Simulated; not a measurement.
# The (10-11) surface of beta Si3N4 in its 1x1 cell (cut with top plane N, bottom plane N), outermost plane spacing 0.29 Å in the ideal cut (in the relaxation 2 N–Si, 2 Si–Si bonds formed)

The numbers are results of r2SCAN, at the PBE geometry (plane waves to 500 eV, PAW), not measurements.

Model: 70-atom slab, N40Si30, 13.1 Å thick at the start, 4x4x1 mesh, Fermi-Dirac 0.025 eV, dipole correction, single point; on the structure that PBE left under its start's symmetry; no spin, no spin-orbit, no U.

The surface energy (mean of both faces) comes out as 3.03 J/m² and the ionisation potential (bulk valence edge below the top vacuum level) comes out as 6.55 eV. The electron affinity (the ionisation potential less the bulk band gap) comes out as 1.64 eV and the gap of the slab on its k-mesh comes out as 2.39 eV. The highest filled level below the top vacuum level is 6.28 eV. The cost comes out as roughly 8 core-minutes.
